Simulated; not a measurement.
The starting structures come from a database of crystals and need not be the phases stable at ambient conditions.

 Where the default PAW files enter, the runs use the earlier of the program's two default sets.

Crystal: AlH₃ (R-3c, not sure to be the ambient phase, 8 atoms a cell, 8.2 Å³ an atom); both levels run on this one cell.

Complex bands along the normal of (001) by the program (plane waves, PAW, no spin-orbit coupling). r2SCAN gives a gap of 3.15 eV and a slowest mid-gap decay of 0.247 1/Å.

Q: What does PBE give on the same cell, and what does that do to the current through 2 nm?

A: Gap 2.49 eV, κ = 0.223 1/Å. The mid-gap transmission through 2 nm changes by exp(2 × 20 × (0.247 − 0.223)) = a factor of 2.6 against r2SCAN.

The program is a first-principles code.
